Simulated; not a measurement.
BaFI (P4/nmm, No. 129) was calculated with PBEsol (plane waves, PAW).

Settings: plane-wave cutoff 500 eV, 8×8×6 k mesh (along the axes of the cell as run), Fermi–Dirac smearing 0.05 eV, scalar-relativistic PAW data made under PBE.

Cell (relaxed at this level):

```yaml
crystal:
  lattice:
    - [4.59674, 0.00000, 0.00000]
    - [0.00000, 4.59674, 0.00000]
    - [0.00000, 0.00000, 7.89453]
  atoms:
    - { symbol: Ba, position: [0.00000, 0.50000, 0.82955] }
    - { symbol: Ba, position: [0.50000, 0.00000, 0.17045] }
    - { symbol: I, position: [0.50000, 0.00000, 0.64937] }
    - { symbol: I, position: [0.00000, 0.50000, 0.35063] }
    - { symbol: F, position: [0.50000, 0.50000, 0.00000] }
    - { symbol: F, position: [0.00000, 0.00000, 0.00000] }
```

Task: Predict the band gap.

Result: 
* **band gap**: 3.76 eV (on the SCF k mesh)

Spin–orbit coupling is not included.

Computed values are for the static lattice.

Cost on a shared machine: very roughly 7 core-minutes.
